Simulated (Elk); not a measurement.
**Several settings converged on V (Im-3m, 1 atom in the cell)**

```
CELL_PARAMETERS angstrom
     -1.50743     1.50743     1.50743
      1.50743    -1.50743     1.50743
      1.50743     1.50743    -1.50743
ATOMIC_POSITIONS crystal
  V  0.00000 0.00000 0.00000
```

Base method: Elk with PBE, all-electron FP-LAPW, Elk's shipped species files, APW+lo basis with extra local orbitals.

Base settings: xctype = 20; rgkmax = 8; swidth = 0.00367493 Ha; ngridk = 9 9 9; gmaxvr = 16 1/bohr; nxlo = 2; lorbcnd = true; rmtscf = 0.97; lmaxi = 3; maxscl = 100.

**The k-point mesh at a smearing width of 0.3 eV**

In this ladder: swidth = 0.0110248 Ha.

Only quantities that move along the ladder and can be compared are tabulated.

```tsv
ngridk	free energy less the last step's (meV/atom)
5 5 5	18.26
6 6 6	7.77
8 8 8	-1.31
9 9 9	1.37
11 11 11	-0.23
14 14 14	-0.02
17 17 17	0.18
25 25 25	0.00
36 36 36	0.00
```

Coarsest ngridk that holds the free energy within 0.5 meV/atom of the last step, with all finer ones: 11 11 11; the step before is off by 1.4 meV/atom.

**The width of Gaussian smearing**

In this ladder: ngridk = 15 15 15; stype = 0.

Narrow widths need finer meshes than wide ones, so the last steps can hold mesh noise.

Only quantities that move along the ladder and can be compared are tabulated; pressure and forces are left out, as mesh noise rules them at narrow widths.

```csv
swidth,total energy (no entropy term) less the last step's (meV/atom)
0.0367493 Ha,304.34
0.0183747 Ha,92.52
0.0110248 Ha,39.51
0.00734986 Ha,17.76
0.00367493 Ha,3.05
0.00183747 Ha,0.00
```

Widest swidth that holds the total energy (no entropy term) within 5 meV/atom: not settled: the last two steps still differ by 3.1 meV/atom, over half the tolerance, so the ladder does not show it.

**The SCF threshold**

Moved along: epsengy.

The mesh stays at the base's, so the ladder's end is converged at best in this setting alone.

Only quantities that move along the ladder and can be compared are tabulated.

| epspot | free energy less the last step's (meV/atom) |
|---|---|
| 3.7e-05 Ha | -7.63 |
| 3.7e-06 Ha | -0.11 |
| 3.7e-07 Ha | -0.02 |
| 3.7e-08 Ha | 0.00 |
| 3.7e-09 Ha | 0.00 |

Coarsest epspot that holds the free energy within 0.5 meV/atom of the last step, with all finer ones: 3.7e-06 Ha; the step before is off by 7.6 meV/atom.

On the base run: the starting cell has typed, rounded lattice constants, without a prior relaxation at this level. Its lattice was rescaled by up to half a per cent. Spin polarisation is off. Values depend on the basis (sphere radii, cutoffs, local orbitals), which need not be converged.

Left out of this page: 2 runs of the series outside the window shown, repeating another row's setting, or not comparable; 5 runs of the series failed or unconverged.
